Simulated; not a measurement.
```xyz
20
Lattice="-0.0034 0.0000 5.6676 5.8238 0.0000 -0.0035 0.0000 8.1181 0.0000" Properties=species:S:1:pos:R:3 pbc="T T T"
Ca     3.1923     2.0295     0.0780
Ca     2.6545     6.0886     5.6120
Ca     5.5187     6.0886     2.8960
Sr     0.2290     2.0295     2.7780
Zr     0.0035    -0.0252     0.0044
Zr     2.9006    -0.0184     2.8302
Zr     2.9006     4.0774     2.8302
Zr     0.0035     4.0842     0.0044
O      1.7498     3.6231     1.1152
O      4.1035     4.5331     4.5066
O      1.1576     4.4981     3.9518
O      4.6091     3.7087     1.6616
O      4.6091     0.3503     1.6616
O      1.1576     7.6790     3.9518
O      4.1035     7.6441     4.5066
O      1.7498     0.4359     1.1152
O      5.5814     2.0295     5.2054
O      0.2640     6.0886     0.6045
O      3.1096     6.0886     2.2450
O      2.7858     2.0295     3.4193
```

Values marked by level come from PBE (plane waves to 420 eV, PAW); HSE06 (plane waves to 420 eV, PAW). Geometries and values that name no level are of the first. Scalar-relativistic, without spin–orbit coupling; PBE gaps are too small against experiment. Its k-point mesh 4×4×3, Fermi–Dirac width 0.01 eV. HSE06 ran on meshes of its own (3×3×2); its edges and gaps are taken over the mesh and over extra points off it, mostly where PBE has its edges.

Q: Give the composition and order of this alloy cell, and its volume, bond lengths and gap.

A: A 20-atom cell of (Ca,Sr)ZrO3 started in the GdFeO3-type perovskite structure, site fractions Ca 0.750, Sr 0.250, short-range order -0.33 in the first shell of the mixed sites (0 is random, a negative value favours unlike neighbours), space group Pm at the end.
```
Item                                                                                  Result
----------------------------------------------  --------------------------------------------
volume per atom                                                                     13.40 Å³
Ca–Zr bonds                                     3.521 Å on average, from 3.302 to 3.794 (24)
Ca–O bonds                                      2.599 Å on average, from 2.345 to 2.939 (24)
O–Zr bonds                                      2.114 Å on average, from 2.093 to 2.134 (24)
Sr–Zr bonds                                      3.535 Å on average, from 3.367 to 3.759 (8)
PBE gap over the mesh and listed points off it                                       3.95 eV
HSE06 gap (3×3×2 mesh)                                                               5.53 eV
```
